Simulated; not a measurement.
Consider GaP in the zinc blende structure (space group F-43m, No. 216; a = 5.506 Å).

It is then changed as follows: the cell is scaled by 1.0135 in all directions, atoms relaxed at fixed cell.

Levels (PAW): PBE (420 eV, spin-orbit coupling left out); r2SCAN (500 eV, without spin-orbit coupling).

The geometry is relaxed with PBE.

| Quantity | Result |
|---|---|
| PBE electron mass | 0.083 mₑ (at Γ) |
| PBE hole mass | 0.081, 0.42, 0.42 mₑ (at Γ) |
| PBE lowest conduction level above the VBM at special points | Γ 1.25 eV; L 1.46 eV; X 1.80 eV; U 2.24 eV |
| PBE pressure | -28.1 kbar |

Q: Predict the electron mass, hole mass, lowest conduction level above the VBM at special points and pressure from r2SCAN.

A: The electron mass changes from 0.083 mₑ (at Γ) to 0.10 mₑ (at Γ); the hole mass (degenerate bands, along [100]) changes from 0.081, 0.42, 0.42 mₑ (at Γ) to 0.10, 0.40, 0.40 mₑ (at Γ); the lowest conduction level above the VBM at special points changes from Γ 1.25 eV; L 1.46 eV; X 1.80 eV; U 2.24 eV to Γ 1.75 eV; L 1.81 eV; X 2.04 eV; U 2.52 eV; the pressure decreases by 24.6 kbar, from -28.1 kbar to -52.7 kbar.

Single points use the geometry relaxed with PBE. Their cutoffs differ, which shifts pressures a little. The cells carry an imposed strain or load. Effective masses come from finite differences of ±0.01 Å⁻¹. Stability against distortions was not tested. The real GaP has an indirect gap at ambient pressure; PBE orders its close-lying valleys differently.
